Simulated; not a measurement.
Substrate model: alpha-Al2O3(0001), fully hydroxylated, (sqrt3 x sqrt3)R30 cell, 3 oxygen layers, lowest OH layer fixed; cell 8.3 x 8.3 Å at 120°; about 4 Å thick over the host's atoms, 18 atoms held. Calculation: PBE-D3(BJ) (plane waves to 420 eV, PAW). Sampling: 1x1x1 k points. The slab states were run without spin polarisation. Results hold for this slab, coverage and mesh. No zero-point or entropy terms are included. Each state was relaxed from one prepared geometry.

End state of this step: GeH4 exchanges a ligand with a surface O-H group and H2 forms. Atoms near the product:

```
atom     x (Å)   y (Å)  z (Å)
------  ------  ------  -----
O(2)    -4.102   6.966  6.196
O(4)    -6.321   8.314  6.173
O(5)    -1.561   8.353  6.208
O(7)    -4.026   9.562  6.161
Al(14)  -4.790   8.264  4.980
H(50)   -3.129   6.968  6.260
H(51)   -3.561   8.014  8.521
H(52)   -5.887   8.506  7.016
H(53)   -1.349   8.717  7.079
H(55)   -4.524  10.398  6.140
Ge(a0)  -3.836  12.326  8.003
H(a1)   -3.371   8.071  9.250
H(a2)   -5.127  12.999  8.543
H(a3)   -2.630  13.094  8.589
H(a4)   -3.807  10.850  8.409
```

Problem. What energy does it take to move H2 into the gas, one a cell, with the surface relaxed behind it, and what are its closest contacts before it leaves?

Solution. 0.13 eV. Its closest contacts to the rest of the cell: H(51)...H(50) 2.53 Å, H(51)...O(2) 2.61 Å, H(51)...H(53) 2.73 Å.
